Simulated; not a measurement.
Defect migration in orthorhombic SrSnO3: O vacancy, charge state +2. Level of theory: PBE, PAW (plane waves to 420 eV).

Cell of 80 host sites held at the relaxed PBE lattice; one k-point at (0.250, 0.250, 0.250); Fermi-Dirac width 0.01 eV, spin-restricted; finite-size errors left in. No zero-point or tunnelling terms. The charge state is imposed; whether it is stable for some Fermi level was not computed. Forms of the defect that were not tried may lie lower. The start lies 0.084 eV above the lowest site run (PBE).

Barriers: single points on a 2×2×2 k-point mesh shifted by half a step at the bands' geometries.

The step: one O atom jumps into the vacancy from a nearby O site. Atoms about the jump, Cartesian Å from the middle of the jump, before and after:

| atom | x0 | y0 | z0 | x1 | y1 | z1 |
|---|---|---|---|---|---|---|
| O1 | -0.77 | 0.77 | 0.76 | 0.77 | -0.77 | -0.76 |
| Sn2 | 0.85 | 1.34 | -0.37 | 1.00 | 1.26 | -0.55 |
| Sr3 | -2.33 | -0.83 | -0.41 | -2.28 | -0.91 | -0.45 |
| Sr4 | 0.64 | -0.84 | 2.49 | 0.77 | -0.92 | 2.51 |
| O5 | 2.08 | 0.75 | 1.15 | 1.99 | 0.90 | 1.23 |
| O6 | -0.77 | -2.44 | 0.76 | -0.85 | -2.59 | 0.77 |
| O7 | -0.30 | 1.34 | -2.07 | -0.45 | 1.54 | -1.99 |
| Sn8 | 0.84 | -3.01 | -0.37 | 0.82 | -2.90 | -0.42 |
| O9 | -1.99 | -0.83 | 2.88 | -1.83 | -0.79 | 2.78 |
| Sn10 | -2.06 | 1.20 | 2.45 | -2.18 | 1.23 | 2.62 |
| O11 | 0.62 | 3.25 | 0.12 | 0.61 | 3.18 | 0.05 |
| O12 | 2.08 | -2.42 | 1.15 | 2.08 | -2.61 | 1.20 |
| O13 | -3.69 | 0.88 | 1.18 | -3.56 | 0.82 | 1.15 |
| O14 | -0.41 | 1.48 | 3.68 | -0.38 | 1.48 | 3.59 |
| O15 | 2.49 | 1.37 | -1.58 | 2.59 | 1.58 | -1.68 |
| O16 | -1.98 | -0.84 | -2.91 | -1.94 | -0.83 | -2.93 |
| O17 | -0.30 | -3.01 | -2.08 | -0.40 | -3.18 | -2.09 |
| Sr18 | -2.03 | 3.25 | -0.45 | -1.94 | 3.33 | -0.54 |
| Sr19 | 0.64 | -0.83 | -3.50 | 0.66 | -0.86 | -3.37 |
| O20 | -3.30 | 1.51 | -1.68 | -3.28 | 1.50 | -1.65 |

Problem. Give the saddle-point geometry and the barrier.

Solution. 
| atom | x | y | z |
|---|---|---|---|
| O1 | -0.20 | -0.07 | 0.27 |
| Sn2 | 0.93 | 1.31 | -0.49 |
| Sr3 | -2.32 | -0.92 | -0.43 |
| Sr4 | 0.74 | -0.80 | 2.46 |
| O5 | 2.19 | 0.91 | 1.17 |
| O6 | -0.92 | -2.73 | 0.73 |
| O7 | -0.30 | 1.53 | -2.18 |
| Sn8 | 0.80 | -3.01 | -0.36 |
| O9 | -1.92 | -0.83 | 2.86 |
| Sn10 | -2.15 | 1.19 | 2.58 |
| O11 | 0.59 | 3.19 | 0.10 |
| O12 | 2.05 | -2.50 | 1.18 |
| O13 | -3.56 | 0.81 | 1.14 |
| O14 | -0.36 | 1.46 | 3.55 |
| O15 | 2.58 | 1.39 | -1.61 |
| O16 | -1.92 | -0.81 | -2.94 |
| O17 | -0.33 | -3.02 | -2.08 |
| Sr18 | -2.03 | 3.31 | -0.47 |
| Sr19 | 0.64 | -0.82 | -3.49 |
| O20 | -3.26 | 1.50 | -1.66 |
It lies 0.62 eV above the start and 0.70 eV above the end. The program found a first-order saddle point.
